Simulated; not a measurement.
**Several settings converged on Ba2H3I (P3m1, 6 atoms in the cell)**

```
Ba2H3I
1.0
    4.51372     0.00000     0.00000
   -2.25686     3.90899     0.00000
    0.00000     0.00000     8.07895
Ba H I
2 3 1
Direct
  0.66667   0.33333   0.69091
  0.33333   0.66667   0.31528
  0.66667   0.33333   0.35610
  0.33333   0.66667   0.64390
  0.00000   0.00000   0.50000
  0.00000   0.00000   0.00000
```

Base method: LDA (PW92), default PAW files made with PBE (plane waves).

Base settings: basis.ecutwfc = 30.9 Ry; kpoints.mp_grid.grid = 6 6 3; hamiltonian.xc = lda; hamiltonian.pseudopotentials = {kind: paw} (the program's default PAW files); scf.occupations.method = fixed.

The count of work is k-points × plane waves × bands × iterations; it is no time. Core times come from one kind of shared machine, to one figure; runs under 30 s give none.

**The cutoff for other potential files**

Level: DFT, LDA (PW92), plane waves, harder PAW files (source: dft) made with PBE.

In this ladder: hamiltonian.pseudopotentials = {kind: paw, source: dft}.

The mesh stays at the base's, so the ladder's end is converged at best in this setting alone.

Only quantities that move along the ladder and can be compared are tabulated.

```csv
basis.ecutwfc,free energy less the last step's (meV/atom),pressure without the Pulay estimate (GPa),largest difference of a force vector from the last step's (eV/Å),count of work / last
26.5 Ry,65.87,-5.86,0.008,0.11
32.3 Ry,9.60,-3.17,0.003,0.14
41.2 Ry,1.83,-2.88,0.001,0.21
50 Ry,0.46,-2.84,0.000,0.28
58.8 Ry,0.20,-2.83,0.000,0.35
70.6 Ry,0.14,-2.83,0.000,0.47
88.2 Ry,0.06,-2.83,0.000,0.65
117.6 Ry,0.00,-2.83,0.000,1.0
```

Coarsest basis.ecutwfc that holds the pressure without the Pulay estimate within 0.5 GPa of the last step, with all finer ones: 32.3 Ry, at 0.14 of the last step's count of work; the step before is off by 3.0 GPa.

Coarsest basis.ecutwfc that holds the forces within 0.005 eV/Å of the last step, with all finer ones: 32.3 Ry, at 0.14 of the last step's count of work; the step before is off by 0.008 eV/Å.

Coarsest basis.ecutwfc that holds the free energy within 2 meV/atom of the last step, with all finer ones: 41.2 Ry, at 0.21 of the last step's count of work; the step before is off by 9.6 meV/atom.

At the lowest cutoff the pressure without the Pulay estimate lies 3.0 GPa under the last step's, the usual sign of Pulay stress in an incomplete plane-wave basis.

**The relaxed cell against the cutoff**

On Ba2H3I (P-3m1, 6 atoms in the cell): atoms on their sites.

In this ladder: relax = cell and atoms.

The mesh stays at the base's, so the ladder's end is converged at best in this setting alone.

Only quantities that move along the ladder and can be compared are tabulated.

```tsv
basis.ecutwfc	relaxed volume (Å³/atom)	relaxation steps	core time / last (rough)
15.4 Ry	21.608	71	1
18.4 Ry	21.598	22	0.5
21.7 Ry	21.657	11	–
26.1 Ry	21.619	9	–
30.9 Ry	21.626	7	0.4
37.1 Ry	21.619	7	0.5
46.3 Ry	21.610	7	0.6
61.7 Ry	21.610	7	1
```

Coarsest basis.ecutwfc that holds the relaxed volume within 0.022 Å³/atom of the last step, with all finer ones: 26.1 Ry; the step before is off by 0.047 Å³/atom.

On the base run: the starting cell comes from a database of computed structures (which also holds hypothetical and non-ambient phases and stackings), without a prior relaxation at this level. Its lattice was rescaled by up to half a per cent. One atom was moved a little off its site on purpose.

Keys are those of the program.
